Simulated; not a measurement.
```yaml
crystal:
  lattice:
    - [0.00153, -6.37125, -4.87641]
    - [-5.50831, 3.18023, -4.86761]
    - [5.51843, 3.18430, -4.87641]
  atoms:
    - { symbol: In, position: [0.36310, 0.35446, 0.85535] }
    - { symbol: In, position: [0.35707, 0.85800, 0.35855] }
    - { symbol: In, position: [0.85457, 0.35565, 0.36143] }
    - { symbol: In, position: [0.85485, 0.86224, 0.85555] }
    - { symbol: In, position: [0.63969, 0.63923, 0.14549] }
    - { symbol: Ga, position: [0.64054, 0.14824, 0.64098] }
    - { symbol: In, position: [0.14525, 0.63890, 0.64038] }
    - { symbol: In, position: [0.14457, 0.14628, 0.14442] }
    - { symbol: In, position: [0.14465, 0.14554, 0.63690] }
    - { symbol: In, position: [0.14445, 0.63776, 0.14515] }
    - { symbol: In, position: [0.63857, 0.14435, 0.14543] }
    - { symbol: In, position: [0.64145, 0.64200, 0.64293] }
    - { symbol: In, position: [0.85451, 0.86077, 0.36031] }
    - { symbol: In, position: [0.85558, 0.35372, 0.85543] }
    - { symbol: In, position: [0.35962, 0.86110, 0.85475] }
    - { symbol: Ga, position: [0.35902, 0.35176, 0.35946] }
    - { symbol: O, position: [0.73732, 0.91821, 0.60247] }
    - { symbol: O, position: [0.75130, 0.39640, 0.10364] }
    - { symbol: O, position: [0.25407, 0.89757, 0.10211] }
    - { symbol: O, position: [0.25703, 0.39566, 0.58480] }
    - { symbol: O, position: [0.25819, 0.10992, 0.39486] }
    - { symbol: O, position: [0.25171, 0.59899, 0.89659] }
    - { symbol: O, position: [0.74080, 0.10456, 0.89510] }
    - { symbol: O, position: [0.75209, 0.60420, 0.40005] }
    - { symbol: O, position: [0.89636, 0.10360, 0.24870] }
    - { symbol: O, position: [0.89789, 0.60243, 0.74593] }
    - { symbol: O, position: [0.41520, 0.10434, 0.74297] }
    - { symbol: O, position: [0.39753, 0.58179, 0.26268] }
    - { symbol: O, position: [0.10341, 0.90101, 0.74829] }
    - { symbol: O, position: [0.10490, 0.39544, 0.25920] }
    - { symbol: O, position: [0.59995, 0.89580, 0.24791] }
    - { symbol: O, position: [0.60514, 0.39008, 0.74181] }
    - { symbol: O, position: [0.10158, 0.75571, 0.39879] }
    - { symbol: O, position: [0.10619, 0.25000, 0.89381] }
    - { symbol: O, position: [0.60121, 0.74429, 0.89842] }
    - { symbol: O, position: [0.58765, 0.25000, 0.41235] }
    - { symbol: O, position: [0.88906, 0.24054, 0.60300] }
    - { symbol: O, position: [0.89908, 0.75000, 0.10092] }
    - { symbol: O, position: [0.39700, 0.25946, 0.11094] }
    - { symbol: O, position: [0.39782, 0.75000, 0.60218] }
```

The mixing enthalpy is taken against the end members in the corundum type (which need not be the stable form of Ga2O3 and In2O3), relaxed in the same cell and mesh.

Values marked by level come from PBE (plane waves to 420 eV, PAW); PBE with spin-orbit coupling (plane waves to 420 eV, PAW). Geometries and values that name no level are of the first. Values not marked SOC have no spin–orbit coupling; PBE gaps are too small against experiment. Its k-point mesh 3×3×3, Fermi–Dirac width 0.01 eV.

Q: Give the composition and order of this alloy cell, and its volume, bond lengths, mixing enthalpy and gap.

A: A 40-atom cell of (Ga,In)2O3 started in the corundum structure, site fractions Ga 0.125, In 0.875, short-range order -0.14 among the nearest mixed sites of the first mixed sublattice (0 is random, a negative value favours unlike neighbours), space group C2 at the end.
```
Item                                                                                                    Value
----------------------------------------------------------  -------------------------------------------------
volume per atom                                                                                      12.83 Å³
In–O bonds (within 1.22 times the sum of covalent radii)         2.217 Å on average, from 2.126 to 2.381 (84)
Ga–O bonds (within 1.22 times the sum of covalent radii)         2.090 Å on average, from 1.985 to 2.236 (12)
mixing enthalpy per site of the mixed sublattice                                                       43 meV
departure of the mean lattice parameter from Vegard's line  under 0.15 %, inside the noise of the relaxations
PBE gap over the mesh and listed points off it                                                        1.03 eV
PBE+SOC gap over the mesh and listed points off it                                                    1.03 eV
```
